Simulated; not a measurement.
The reference is MnPt3 in the Cu3Au type structure (space group Pm-3m, No. 221; a = 3.873 Å; ferromagnetic; relaxed with 0.1 eV smearing). Axes: x, y, z lie along the cube axes.

Computed with PBEsol (plane waves to 420 eV, PAW, no spin-orbit coupling).

Modification: uniaxial strain ε_yy = +3.12 %, all other strain components held at zero; the atoms relax in the strained cell.

Stress of the strained cell less that of the base (GPa, compression positive):
```
   -5.5     0.0     0.0
    0.0    -9.9     0.0
    0.0     0.0    -5.5
```

Which secant stiffness values (nonlinear terms included at this strain) does this give?

−Δσ_ii/ε with ε = 0.0312: C22 ≈ 316 GPa, C12 ≈ 175 GPa and C23 ≈ 175 GPa.

As a check, the harmonic strain energy −½ V₀ Δσ:ε is 14 meV/atom; the computed energy rise is 14 meV/atom.

Other magnetic orders, which the real material may have, were not ruled out. Whether these cells are dynamically stable was not tested.

The program is an electronic-structure code.
